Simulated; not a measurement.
Base system: InN in the wurtzite structure (space group P6_3mc, No. 186; a = 3.5369 Å, c = 5.7136 Å). Axes: x lies along a and z along c of the hexagonal cell.

The change: the cell is stretched by 1.41 % along y with no lateral relaxation, atoms relaxed at fixed cell.

Levels (PAW): PBEsol (420 eV, no spin-orbit coupling); r2SCAN (500 eV, without spin-orbit coupling); HSE06 (420 eV, scalar-relativistic without spin-orbit coupling).

One geometry, relaxed with PBEsol, under each level:

| level | band gap | pressure |
|---|---|---|
| PBEsol | zero | -1.9 GPa |
| r2SCAN | zero | -0.9 GPa |
| HSE06 | ? | – |

Problem. Give the withheld HSE06 results.

Solution. 
- HSE06, band gap: 0.63 eV

Single points use the geometry relaxed with PBEsol. Their cutoffs differ, which shifts pressures a little. The hybrid gap comes from the SCF mesh plus the semilocal run's edge points and a few special points and is an upper bound. The cells carry an imposed strain or load. Stability against distortions was not tested. The final runs are not spin-polarised. Gaps under 0.05 eV, about the width of the smearing, are given as zero. A zero or small gap of InN can be the functional's error rather than a property of the material.
